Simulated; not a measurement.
Consider HfO2 in the rutile structure (space group P4_2/mnm, No. 136; a = 4.830 Å, c = 3.210 Å; a cell from a computed database, its experimental status unchecked).

All numbers come from PBEsol (PAW; 420 eV plane waves; without spin-orbit coupling).

Carriers are added at fixed cell with a uniform background, with the atoms relaxed and without spin polarisation; the Fermi–Dirac width is that of 300 K.

One change was made to it. Results:

```csv
quantity,base,after
Fermi level relative to the doped band's edge (positive inside the band; to 0.05 eV),–,+0.60 eV
gap between the host's bands,3.89 eV,4.68 eV
gap character,direct at Γ,direct at Γ
```

Q: Which of these changes matches the shifts?
A) holes 7.0×10^21 cm⁻³
B) electrons 1.0×10^22 cm⁻³
C) electrons 2.0×10^22 cm⁻³
D) holes 2.0×10^22 cm⁻³

A: D, holes 2.0×10^22 cm⁻³. For comparison, the gap between the host's bands in the other runs: holes 7.0×10^21 cm⁻³ gives 4.18 eV; electrons 1.0×10^22 cm⁻³ gives 3.89 eV; electrons 2.0×10^22 cm⁻³ gives 3.95 eV.

Charged cell with a jellium background: band edges are those of the host's band count, energies are not comparable with the neutral cell, and many-body gap narrowing is missing. Magnetic states were not tried, though dense holes in oxygen 2p bands can spin-polarise, which would shift the levels. With Hf present, leaving out spin-orbit coupling can change the band edges. Whether these cells are dynamically stable was not tested. This is not the structure that HfO2 has at room temperature and ambient pressure.
